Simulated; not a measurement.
Abridged output:

```
Pseudopotential: Se, paw, valence charge 16
Pseudopotential: W, paw, valence charge 14
Crystal: 6 atoms, lattice volume = 112.302 Å³
Basis set: ecut = 420 eV, 2249 PW (Γ), exchange–correlation on 48×48×180 points (8 copies of the dense FFT grid, shifted against one another)
Bands: 52, of which v1, the nominal top of the filled ones, is band 46 counted from 1 (45 counted from 0)
Symmetry: 12 space group operations
k-points: 38 of 432 (time reversal used)
Functional: x = pbesol(κ = 0.804, μ = 0.12345679012345678), c = pbesol(β = 0.046)
SCF iter   1: F=—  HF=-42216.258188 eV  |F-HF|=—  |Δ(HF+E_count)|=         —  Δρ=4.98e-3  dr2=1.97e-2  ethr=1.77e-3  ⟨swp⟩=5.8  Hψ=6798  notcnv=0
SCF iter   2: F=—  HF=-42216.260894 eV  |F-HF|=—  |Δ(HF+E_count)|=   2.71e-3  Δρ=2.83e-3  dr2=5.11e-3  ethr=2.14e-5  ⟨swp⟩=2.5  Hψ=3645  notcnv=0  defer=1
SCF 1 converged in 10 iterations: F = -42216.262589 eV  dr2 = 2.52e-10
SCF converged after 10 iterations
Free energy (F): -42216.262589 eV
Internal energy: -42216.262580 eV  (E = F + TS)
E sigma→0 (E₀):  -42216.262585 eV
Entropy (-TS):   -0.000009 eV (-0.001 meV/atom)
Fermi energy:    14.779479 eV
  E_disp       = -2.857817  (pairwise vdW)
--- Forces (eV/Å), atoms counted from 1 ---
  atom   1  Se     0.00000000    -0.00000000    -0.00066427
  atom   2  W      0.00000000     0.00000000     0.00000000
  atom   3  Se     0.00000000    -0.00000000     0.00066427
  atom   4  Se    -0.00000000    -0.00000000    -0.00075851
  atom   5  W      0.00000000     0.00000000     0.00000000
  atom   6  Se    -0.00000000    -0.00000000     0.00075851
--- Stress (GPa, compression-positive) ---
        0.003304       0.000000       0.000000
        0.000000       0.003304       0.000000
        0.000000       0.000000       0.007087
  P = ⅓ Tr σ = 0.0046 GPa (0.046 kbar)
```

Q: What was computed, and what are the main results?

A: WSe2, 6 atoms in the cell, with the program, PBEsol-D3(BJ), PAW, cutoff 420 eV, without spin-orbit coupling. The last SCF converged to F = -42216.262589 eV, or -7036.0438 eV per atom, at a pressure of 0.00 GPa. The total energy compares only with runs of the same code, potentials and settings.

With W present, leaving out spin-orbit coupling can change the band edges. Whether these cells are dynamically stable was not tested. The cell was made from WSe₂ in the 2H-MoS2 type structure (space group P6_3/mmc, No. 194; layered, stacked along the Cartesian z axis) by this change: the layers are restacked (two layers a cell, second shifted by a/√3 one way, start P-6m2; a/√3 is a third of the long diagonal of a hexagonal layer's cell, and shifts in brackets are in units of the in-plane vectors) and relaxed.
